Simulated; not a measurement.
A computed series for InP: response to strain and stress

Base system: InP in a hypothetical hexagonal structure (space group P6_422, 6 atoms a cell), not zincblende. Axes: x lies along a and z along c of the hexagonal cell.

Atoms relax in every strained cell; under biaxial strain the out-of-plane vector relaxes, under stress the whole cell.

Computed with Kohn–Sham DFT with the PBE functional, run with PAW and 420 eV plane waves, no spin-orbit coupling.

Candidates:
(a) strain tensor (xx, yy, zz, yz, xz, xy) = (−0.93, −3.16, −2.14, −0.04, +1.24, −0.49) %
(b) biaxial strain +1.02 %, plane normal [001]
(c) uniaxial strain ε_xx = −1.26 %

Before the change:

```
Quantity   Result
--------  -------
Pressure  0.0 GPa
```

Problem. Order them by pressure, highest first.

Solution. (a) strain tensor (xx, yy, zz, yz, xz, xy) = (−0.93, −3.16, −2.14, −0.04, +1.24, −0.49) % (4.7 GPa), (c) uniaxial strain ε_xx = −1.26 % (0.8 GPa), (b) biaxial strain +1.02 %, plane normal [001] (-0.7 GPa)

The unstrained cell has almost no gap in PBE. Refining its k-mesh from 7×7×3 to the 9×9×4 used here, at fixed cell, moved its pressure only from 0.00 to −0.02 GPa. Each relaxation kept the symmetry of its starting cell; stability was not tested. InP in this structure type is a model phase that may not exist.
